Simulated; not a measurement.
**Ba2MgH6: element substitutions**

The parent structure is Ba$_{2}$MgH$_{6}$ (space group P-3m1, No. 164; a = 5.695 Å, c = 4.518 Å; a cell from a computed database, its experimental status unchecked).

Each row replaces one element on all its sites; cell and atoms are relaxed.

Method: r2SCAN (PAW; 500 eV plane waves; no spin-orbit coupling), earlier PAW set.

Task: Only one of these has no band gap. Which?
(A) Mg → Na
(B) Ba → Be
(C) Mg → Ca

Result: A, Mg → Na. Computed: Mg → Ca: 2.62 eV; Mg → Na: zero; Ba → Be: 4.17 eV

No phonon test of stability was made. As relaxed here, Ba2CaH6, Ba2NaH6 and MgBe2H6 are hypothetical phases, not in the database extracts checked. All final runs are without spin polarisation. An odd electron count without spin: Ba2NaH6. MgBe2H6 changed shape or symmetry markedly on relaxing and may have left the parent's structure type.
